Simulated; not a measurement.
**Several settings converged on CsO₂ (I4mm, 3 atoms in the cell)**

```
CELL_PARAMETERS angstrom
     -2.18931     2.18931     3.63781
      2.18931    -2.18931     3.63781
      2.18931     2.18931    -3.63781
ATOMIC_POSITIONS crystal
  Cs 0.00687 0.00687 0.00000
  O  0.59234 0.59234 0.00000
  O  0.40766 0.40766 0.00000
```

Base method: PBEsol, default PAW files made with PBE (plane waves).

Base settings: basis.ecutwfc = 420 eV; kpoints.mp_grid.grid = 11 11 11; hamiltonian.xc = pbesol; hamiltonian.pseudopotentials = {kind: paw} (the program's default PAW files); scf.occupations.method = fermi_dirac; scf.occupations.width = 0.1 eV.

The count of work is k-points × plane waves × bands × iterations; it is no time. Core times come from one kind of shared machine, to one figure; runs under 30 s give none.

**The width of Fermi-Dirac smearing**

In this ladder: kpoints.mp_grid.grid = 18 18 18.

Narrow widths need finer meshes than wide ones, so the last steps can hold mesh noise.

Only quantities that move along the ladder and can be compared are tabulated; pressure and forces are left out, as mesh noise rules them at narrow widths.

| scf.occupations.width | free energy less the last step's (meV/atom) | energy extrapolated to zero width less the last step's (meV/atom) |
|---|---|---|
| 1 eV | -703.38 | -254.06 |
| 0.5 eV | -304.77 | -131.93 |
| 0.3 eV | -159.76 | -64.14 |
| 0.2 eV | -90.07 | -33.30 |
| 0.1 eV | -26.12 | -8.05 |
| 0.05 eV | 0.00 | 0.00 |

Widest scf.occupations.width that holds the energy extrapolated to zero width within 2 meV/atom: not settled: the last two steps still differ by 8.1 meV/atom, over half the tolerance, so the ladder does not show it.

Widest scf.occupations.width that holds the free energy within 5 meV/atom: not settled: the last two steps still differ by 26 meV/atom, over half the tolerance, so the ladder does not show it.

**The width of Methfessel-Paxton smearing**

In this ladder: kpoints.mp_grid.grid = 18 18 18; scf.occupations.method = methfessel_paxton.

Narrow widths need finer meshes than wide ones, so the last steps can hold mesh noise.

Only quantities that move along the ladder and can be compared are tabulated; pressure and forces are left out, as mesh noise rules them at narrow widths.

```csv
scf.occupations.width,free energy less the last step's (meV/atom)
1 eV,-87.91
0.5 eV,-30.78
0.3 eV,-12.61
0.2 eV,-5.47
0.1 eV,-0.74
0.05 eV,0.00
```

Widest scf.occupations.width that holds the free energy within 5 meV/atom of the last step, with all finer ones: 0.1 eV; the step before is off by 5.5 meV/atom.

**The mesh under tetrahedron occupations**

In this ladder: scf.occupations.method = tetrahedron; scf.occupations.width = default.

Only quantities that move along the ladder and can be compared are tabulated.

| kpoints.mp_grid.grid | free energy less the last step's (meV/atom) | count of work / last | core time / last (rough) |
|---|---|---|---|
| 5 5 5 | -1.59 | 0.015 | – |
| 6 6 6 | -0.98 | 0.025 | – |
| 7 7 7 | -0.69 | 0.034 | – |
| 8 8 8 | -0.40 | 0.050 | – |
| 10 10 10 | -0.05 | 0.086 | – |
| 13 13 13 | -0.03 | 0.17 | – |
| 16 16 16 | 0.01 | 0.30 | 0.3 |
| 20 20 20 | -0.01 | 0.54 | 0.6 |
| 25 25 25 | 0.00 | 1.0 | 1 |

Coarsest kpoints.mp_grid.grid that holds the free energy within 0.5 meV/atom of the last step, with all finer ones: 8 8 8, at 0.050 of the last step's count of work; the step before is off by 0.69 meV/atom.

No starting magnetic moments were set, though each superoxide ion (O₂⁻) carries an unpaired electron. The state reached may therefore not be the magnetic ground state, and the smearing and mesh needs shown here may not carry over to it.

On the base run: the starting cell comes from a database of computed structures (which also holds hypothetical and non-ambient phases and stackings), without a prior relaxation at this level. Its lattice was rescaled by up to half a per cent. One atom was moved a little off its site on purpose. The program's pressure includes its estimate of the finite-basis (Pulay) stress.

Left out of this page: 4 runs of the series outside the window shown, repeating another row's setting, or not comparable.

Keys are those of the program.
